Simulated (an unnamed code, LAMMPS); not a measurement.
Σ65 (740) [001] symmetric tilt, annealed from start 2, in Si (diamond structure)

Cell 44.10 × 16.41 × 25.78 Å, Si912, 912 atoms. Prepared with LAMMPS with modified Tersoff potential of Kumagai et al. (Si.tersoff.mod): 40 ps at 1250 K, cooling over 40 ps and minimisation with the cell free along the normal, at the potential's lattice parameter; then scaled to the PBE one. 

The numbers are results of PBE, support functions at accuracy medium on the grid of 420 eV (PAW; the unnamed code), not measurements.

Basis: localised support functions (accuracy medium) on a full density matrix. k-points: zone centre alone; occupations: Fermi-Dirac, 0.020 eV; spin polarisation not allowed. No spin-orbit coupling.

Geometry partly relaxed: the largest remaining force component is 0.284 eV/Å.

| Item | Value |
|---|---|
| energy over the perfect crystal(s), per atom | 89 meV/atom |
| boundary energy (mean of two; the reference samples k-space alike but not identically) | 0.90 J/m² |
| electronic character of the cell | no gap resolved at this smearing |
| coordination (neighbours within 2.816 Å) | 0.5 % 3-fold, 97.8 % 4-fold, 1.6 % 5-fold |
| Si-Si bonds, mean ± spread | 2.378 ± 0.049 Å |
| bond angles, mean ± spread | 109.1° ± 8.1° |
| pressure | -0.10 GPa |
| cost of the final run | roughly 60 core-minutes, 14 SCF iterations, 19 GiB |
